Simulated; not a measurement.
Base system: Ta2N in the anti-CdI2 type structure (space group P-3m1, No. 164; a = 3.0667 Å, c = 4.8845 Å).

Calculations: DFT with r2SCAN+rVV10, PAW potentials and a 500 eV plane-wave cutoff, no SOC.

One change was made to it. Results:

The density falls by 7.24 g/cm³, from 15.69 g/cm³ to 8.45 g/cm³; the band gap is still zero.

### Question
Which change produced these results?
A. N → P
B. Ta → Gd
C. N → Br

### Answer
B, Ta → Gd. For comparison, the density in the other runs: N → Br gives 12.03 g/cm³; N → P gives 12.83 g/cm³.

Other magnetic orders, which the real material may have, were not ruled out. The state of the 4f shell was not checked for lower solutions. Whether these cells are dynamically stable was not tested. As relaxed here, Gd2N, Ta2Br and Ta2P are hypothetical phases, not in the database extracts checked. No Hubbard U is applied, and correlation can decide whether such a compound is a metal. Spin-polarised in the final run: Gd2N; the other runs are not. An odd electron count without spin: Ta2N, Ta2Br and Ta2P. Ta2Br changed shape or symmetry markedly on relaxing and may have left the parent's structure type. Ta2Br has a high density of states at the Fermi level and may be magnetic at this level.
